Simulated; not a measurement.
The starting structures come from a database of crystals and need not be the phases stable at ambient conditions.

Evanescent states of Ba₂LaTaO₆ (R-3, not sure to be the ambient phase, 10 atoms a cell, 16.6 Å³ an atom, -3 GPa at this level) along the normal of (110)

All values below come from r2SCAN (plane waves, PAW).

No gap correction and no spin-orbit coupling.

Energies count from the valence-band top; κ is the least over a 6×4 mesh across the current.

```csv
E (eV),κ (1/Å),where
0.10,0.172,off Γ
0.30,0.249,off Γ
0.50,0.295,off Γ
0.70,0.326,off Γ
0.90,0.343,Γ
1.10,…,Γ
1.30,…,Γ
1.50,…,Γ
1.70,…,Γ
1.90,…,Γ
2.10,…,Γ
2.30,…,Γ
2.50,…,Γ
2.70,…,Γ
2.90,…,Γ
3.10,…,Γ
3.30,0.312,Γ
3.50,0.282,Γ
3.70,0.244,Γ
3.90,0.193,Γ
4.10,0.089,Γ
```

### Question
Complete the blanks.

### Answer

- 1.10, κ (1/Å): 0.358
- 1.30, κ (1/Å): 0.369
- 1.50, κ (1/Å): 0.378
- 1.70, κ (1/Å): 0.385
- 1.90, κ (1/Å): 0.390
- 2.10, κ (1/Å): 0.393
- 2.30, κ (1/Å): 0.393
- 2.50, κ (1/Å): 0.385
- 2.70, κ (1/Å): 0.372
- 2.90, κ (1/Å): 0.355
- 3.10, κ (1/Å): 0.336
